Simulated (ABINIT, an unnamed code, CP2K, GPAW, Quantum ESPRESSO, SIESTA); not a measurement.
**Code comparison for a sheet of W2C (3 atoms in the cell)**

Self-consistent single point.

```
W2C
1.0
    3.12568     0.00000     0.00000
   -1.56284     2.70691     0.00000
    0.00000     0.00000    16.54135
C W
1 2
Direct
  0.00303   0.99564   0.50009
  0.32789   0.67911   0.57778
  0.66907   0.32524   0.42213
```

All programs got the same cell, k-point mesh and kind of occupations (in the unnamed code's words: kpoints.mp_grid.grid = 6 6 1; scf.occupations.method = fermi_dirac; scf.occupations.width = 0.1 eV); potentials, basis and cutoffs are each program's usual ones.

```
code                                                                                                                                model  largest force (eV/Å)  k-points       cutoff
----------------  -----------------------------------------------------------------------------------------------------------------------  --------------------  --------  -----------
GPAW                                                                                         PBE, GPAW PAW datasets PBE (gpaw-data 1.0.1)                 2.719        20       900 eV
Quantum ESPRESSO                                                                        PBE, SSSP 1.1.2 efficiency (PBE) pseudopotentials                 2.668        20        45 Ry
CP2K                                                              PBE, GPW, DZVP-MOLOPT-PBE-GTH basis, GTH-PBE potentials (POTENTIAL_UZH)                 2.748        20  grid 500 Ry
unnamed                                                                                                            PBE, default PAW files                 2.710        20      default
SIESTA            GGA PBE, numerical atomic orbitals DZP, PseudoDojo PBE standard norm-conserving potentials (rewritten from UPF to PSML)                 2.518        22  grid 300 Ry
ABINIT                                                           PBE, norm-conserving pseudopotentials (PseudoDojo nc-sr-05 PBE standard)                 2.680        20      1116 eV
```

Size of the force on each atom (eV/Å):

```csv
code,C1,W2,W3
GPAW,0.317,2.682,2.719
Quantum ESPRESSO,0.316,2.631,2.668
CP2K,0.308,2.710,2.748
unnamed code,0.310,2.673,2.710
SIESTA,0.313,2.478,2.518
ABINIT,0.311,2.644,2.680
```

The spread over the programs that give each value: largest force within 0.230 eV/Å.

The starting cell was generated: these elements placed on a structure prototype, without a prior relaxation; it need not be a known phase or ordering of this composition. Its atoms were displaced at random. On the unnamed code's run: Spin-orbit coupling is off. Spin polarisation is off. In the base run, forces exceed 1 eV/Å. Without a gap this mesh is coarse (it stands for a supercell whose shortest in-plane vector is 19 Å).

Q: Why do the programs differ, and what cannot be compared?

A: Differences of this kind can come from the potentials, where these differ, and from what each basis and cutoff leave unconverged. The zero of total energies and Fermi levels follows the potentials and each program's conventions, so they are not compared here. CP2K and SIESTA use small atom-centred bases, whose incompleteness enters pressures, forces and empty levels differently from a plane-wave cutoff. The programs reduce the same mesh by symmetry to different extents, which changes the work and not the result.

Left out of this page: Elk and FLEUR (not drawn, or without a comparable value).

The unnamed code is a first-principles code.

Keys are those of the unnamed code.
